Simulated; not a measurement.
The structure below was relaxed with PBEsol (PAW; 420 eV plane waves; scalar-relativistic without spin-orbit coupling), earlier PAW set.

```xyz
8
Lattice="4.3410 -4.7396 0.0000 4.3410 4.7396 0.0000 0.0000 0.0000 5.7562" Properties=species:S:1:pos:R:3 pbc="T T T"
Tl     4.3410     1.5003     1.4390
Sb     4.3410    -4.2668     1.4390
Tl     4.3410    -1.5003     4.3171
Sb     4.3410     4.2668     4.3171
Br     6.2693     1.0730     4.3171
Br     2.4127     1.0730     4.3171
Br     6.2693    -1.0730     1.4390
Br     2.4127    -1.0730     1.4390
```

Question: Find the space group and the Wyckoff positions.

Answer: Space group Cmcm (No. 63); a = 8.6820 Å, b = 9.4793 Å, c = 5.7562 Å, α = β = γ = 90.00°

```tsv
atom	site	symmetry	x	y	z
Tl	4c	m2m	0.0000	0.6583	0.2500
Sb	4c	m2m	0.0000	0.0499	0.2500
Br	8g	..m	0.2221	0.3868	0.2500
```

Question: Describe the coordination.

Answer: The crystal has 16 atoms in its conventional cell. Cell: a = 8.682 Å, b = 9.479 Å, c = 5.756 Å, α = 90.00°, β = 90.00°, γ = 90.00°. Tl has 4 Br at 3.216–3.243 Å (no clear gap to further neighbours). Sb is coordinated by 2 Br at 2.865 Å and 2 Sb at 3.029 Å. Br is surrounded by 1 Sb at 2.865 Å and 2 Tl at 3.216–3.243 Å (no clear gap to further neighbours). (Neighbours: up to the widest gap in distance over summed covalent radii, below 1.35, at either atom; cation-cation and far metal-metal contacts left out.)

Each cell is one ordered arrangement of few atoms, which overstates ordering effects compared with a random alloy. Stability against distortions was not tested. The final runs are not spin-polarised. The cell was made from TlBr by this change: x(Sb) = 0.5, 8 atoms, Cmcm.
